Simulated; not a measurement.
Take Pt in the fcc (Cu type) structure (space group Fm-3m, No. 225; relaxed with 0.1 eV smearing) as the base.

```yaml
crystal:
  lattice:
    - [0.00000, 1.98594, 1.98594]
    - [1.98594, 0.00000, 1.98594]
    - [1.98594, 1.98594, 0.00000]
  atoms:
    - { symbol: Pt, position: [0.00000, 0.00000, 0.00000] }
```

Cartesian axes are those of the cell as printed.

Method: DFT with PBE, PAW potentials and a 420 eV plane-wave cutoff, no spin-orbit coupling, earlier PAW set.

Strains are applied to the cell and any free atomic positions relax; under biaxial strain the out-of-plane vector relaxes too.

One change was made to it. Results:

The pressure (mean of the normal stresses, compression positive) goes from zero to 5.9 GPa; the energy goes up by 20 meV/atom.

Q: Name the change that was made.
A) strain tensor (xx, yy, zz, yz, xz, xy) = (+2.40, −0.36, −3.28, +0.41, −0.35, −1.19) %
B) biaxial strain −2.39 %, plane normal [111], relaxed out of plane
C) isotropic strain −2.79 %
D) biaxial strain +2.49 %, plane normal [110], relaxed out of plane

A: B, biaxial strain −2.39 %, plane normal [111], relaxed out of plane. For comparison, the pressure in the other runs: strain tensor (xx, yy, zz, yz, xz, xy) = (+2.40, −0.36, −3.28, +0.41, −0.35, −1.19) % gives 3.8 GPa; biaxial strain +2.49 %, plane normal [110], relaxed out of plane gives -5.4 GPa; isotropic strain −2.79 % gives 26.3 GPa.

A biaxial case was relaxed in a doubled cell and then solved in the primitive one. No phonon test of stability was made. All final runs are without spin polarisation. Pt lies near a magnetic instability that expansion can trigger; it was not tested.
